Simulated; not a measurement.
Start from Ta in the bcc (W type) structure (space group Im-3m, No. 229; a = 3.321 Å; relaxed with 0.1 eV smearing). Axes: x, y, z lie along the cube axes.

Level of theory: Kohn–Sham DFT with the PBE functional, run with PAW and 420 eV plane waves, scalar-relativistic without spin-orbit coupling, earlier PAW set.

For the base:

```
Quantity   Result
--------  -------
Pressure  0.0 GPa
```

Perturbation: biaxial strain −1.20 %, plane normal [001], relaxed out of plane (Cartesian); in-plane vectors clamped, the third vector and the atoms free.

Q: How does this affect the energy relative to the base?

A: The energy rises by 3.9 meV/atom.

Q: What happens to the pressure?

A: The pressure (mean of the normal stresses, compression positive) goes from zero to 1.9 GPa.

Q: How does this affect the ratio −ε⊥/ε∥?

A: The ratio −ε⊥/ε∥ comes out as 1.24.

Stability against distortions was not tested. All final runs are without spin polarisation.
